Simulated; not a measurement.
# Sr: alloy series

The reference is Sr in the fcc (Cu type) structure (space group Fm-3m, No. 225; a = 5.923 Å).

The other end (x = 1) is Ca in the fcc (Cu type) structure (space group Fm-3m, No. 225): 40.58 Å³/atom, gap zero.

Ca replaces a fraction x of Sr; each row is one arrangement (x, atoms in the cell, starting space group or random), fully relaxed.

The values are results of PBEsol, no SOC, not measurements.

```csv
Ca fraction x,volume per atom (Å³/atom)
0,51.935
"0.25 (R-3m, 4 atoms)",48.979
"0.25 (C2/m, 4 atoms)",48.928
"0.5 (P4/nmm, 4 atoms)",46.061
"0.5 (R-3m, 4 atoms)",46.048
"0.5 (Pmmn, 4 atoms)",45.940
"0.667 (I4/mmm, 3 atoms)",?
"0.75 (C2/m, 4 atoms)",43.253
1,40.585
```

**Question.** Fit V(x) = (1 − x) V(0) + x V(1) − b x(1 − x) with the ends held (b = 0 is Vegard's rule) to the rows shown and predict the withheld row.

**Answer.** Least squares on the printed values gives b = 0.92 Å³/atom, against 44.365 Å³/atom from the straight line alone (largest residual 0.091 Å³/atom); this predicts 44.161 Å³/atom, and the run gives 44.193 Å³/atom, 0.032 higher.

These are small ordered cells, not random alloys; other orderings at the same x differ. Whether these cells are dynamically stable was not tested.
